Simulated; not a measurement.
A working input for Pd2C (P-3m1, 3 atoms in the cell) (DFT, PBEsol, plane waves, default PAW files made with PBE):

Input:
```yaml
crystal:
  lattice:
    - [2.976296, 0.000000, 0.000000]
    - [-1.488148, 2.577548, 0.000000]
    - [0.000000, 0.000000, 4.801383]
  atoms:
    - { symbol: C, position: [0.000000, 0.000000, 0.000000] }
    - { symbol: Pd, position: [0.333333, 0.666667, 0.252000] }
    - { symbol: Pd, position: [0.666667, 0.333333, 0.748000] }
kpoints:
  mp_grid: { grid: [7, 7, 4] }
hamiltonian:
  xc: pbesol
  pseudopotentials: { kind: paw }
scf:
  occupations: { method: gaussian, width: 0.02 Ry }
output:
  forces: true
  eigenvalues: true
  stress: true
```

The run converged in 7 iterations: free energy E − TS (on the zero of these files) -14058.3084 eV; Fermi level (on the code's own zero) 18.67 eV; pressure -2.54 GPa; largest force (vector length) 0.246 eV/Å. Each of these slips is then made, one at a time:

(1)
```diff
-  mp_grid: { grid: [7, 7, 4] }
+  mp_grid: { grid: [7, 7, 4], shift: [1, 1, 1] }
```

(2)
```diff
+  max_iter: 40
+  convergence: { dr2_threshold: 1.0e-22 eV }
```

(3)
```diff
-    - [2.976296, 0.000000, 0.000000]
-    - [-1.488148, 2.577548, 0.000000]
-    - [0.000000, 0.000000, 4.801383]
+    - [1.574988, 0.000000, 0.000000]
+    - [-0.787494, 1.363980, 0.000000]
+    - [0.000000, 0.000000, 2.540782]
```

**Question.** How does each altered input end?

**Answer.** 
(1) A mesh shift typed as a flag of 1. The program stopped before any SCF iteration.
```
Error: invalid value for `kpoints.mp_grid.shift`: each number counts steps of the mesh from Γ, half a step is 0.5 and a whole step moves no point: type 0.5 for a flag of 1, and leave whole steps out of any other number: each must be finite and in (-1, 1); got [1, 1, 1]
```

(2) A threshold far tighter than needed, beside a limit on iterations. The run converged in 19 iterations, and against the sound input the free energy stays essentially unchanged (within 1 meV/atom), the pressure stays at -2.54 GPa and the largest force stays at 0.246 eV/Å. It cost iterations: the sound input took 7.

(3) Cell lengths in the wrong unit (bohr against Å). The run ended without a result after 9 iterations.
```
refused after 9 iterations: one_centre_occupation = 2.10e0 (threshold 2.00e0); read on the Pd atom at site 2 (counted from 0), in its partial waves of l = 3. The loop had accepted its state. The figure is how many electrons the atom's PAW partial-wave expansion lays in one spin orbital inside its sphere. Of a state that the partial waves describe,  [...]
```

The starting cell was generated: these elements placed on a structure prototype, without a prior relaxation; it need not be a known phase or ordering of this composition. Its lattice was rescaled by a random factor within 2.5 % of one. Spin polarisation is off. The program's pressure includes its estimate of the finite-basis (Pulay) stress.

Left out of this page: 4 runs of the series outside the window shown, repeating another row's setting, or not comparable.
